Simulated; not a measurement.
cubic perovskite BaTiO3, (001) cell, strained to BaTiO3 +1.0% (BaTiO3 held in this type, which need not be the stable form; untilted and non-polar, as the cell's symmetry holds it, where a distortion can lie lower; held in plane at the lattice of BaTiO3 strained by +1 %): strain +1.00 and +1.00 % in plane, -0.70 % along the normal after relaxing.

```
CELL_PARAMETERS angstrom
      4.05948     0.00000     0.00000
      0.00000     4.05948     0.00000
      0.00000     0.00000     3.99115
ATOMIC_POSITIONS crystal
  Ba 0.00000 0.00000 0.00000
  O  0.50000 0.50000 0.00000
  Ti 0.50000 0.50000 0.50000
  O  0.50000 0.00000 0.50000
  O  0.00000 0.50000 0.50000
```

Levels used, each named beside its values: PBE (plane waves to 420 eV, PAW); r2SCAN (plane waves to 500 eV, PAW); PBE with spin-orbit coupling (plane waves to 420 eV, PAW); HSE06 (plane waves to 420 eV, PAW); HSE06 with spin-orbit coupling (plane waves to 420 eV, PAW). Geometries and values that name no level are of the first. Values not marked SOC have no spin–orbit coupling; the runs are not spin-polarised; PBE gaps are too small against experiment. Its k-point mesh 8×8×8, Fermi–Dirac width 0.01 eV. HSE06 ran on meshes of its own (5×5×5, 4×4×4); its edges and gaps are taken over the mesh and over extra points off it, mostly where PBE has its edges.

All levels ran on one geometry.

| level | mesh | gap (eV) | valence edge over the mean potential (eV) | conduction edge (eV) |
|---|---|---|---|---|
| PBE | 8×8×8 | 1.72 | 4.47 | 6.20 |
| r2SCAN | 8×8×8 | 2.06 | 4.16 | 6.22 |
| HSE06 | 5×5×5 | ___ | ___ | ___ |
| PBE+SOC | 8×8×8 | 1.71 | 4.48 | 6.19 |
| HSE06+SOC | 4×4×4 | ___ | ___ | ___ |

Problem. Complete the blanks.

Solution. 
- HSE06, gap (eV): 3.10
- HSE06, valence edge over the mean potential (eV): 3.45
- HSE06, conduction edge (eV): 6.55
- HSE06+SOC, gap (eV): 3.08
- HSE06+SOC, valence edge over the mean potential (eV): 3.46
- HSE06+SOC, conduction edge (eV): 6.54
